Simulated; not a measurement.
## Cohesive energy of Be₄H (model structure, P-3m1, No. 164, 5 atoms in the cell) at several levels of theory

No measured value is used here.

| level (code) | value (eV/atom) | cell (Å³/atom) |
|---|---|---|
| PBEsol | ? | 7.16 |
| PBE-D3(BJ) | 3.47 | 6.92 |
| r²SCAN | 3.23 | 7.24 |
| r²SCAN+rVV10 | 3.30 | 7.24 |

Task: Complete the blanks.

Result: 
- PBEsol, value (eV/atom): 3.41

Free atoms are spin-polarised, in the lowest state found; at levels without +SOC their spin–orbit coupling is left out.  Each level is taken at its own relaxed cell. At PBE-D3(BJ) an interatomic distance lies near a switch of the dispersion term, which can move the cell. Cutoffs differ between the levels. The program's density-functional and Hartree–Fock values are scalar-relativistic unless marked +SOC, with PAW data made under PBE.

A model structure was made by putting elements into a prototype or built by hand; it is no filed structure, need not be a known phase, and can be a saddle point held by its symmetry.
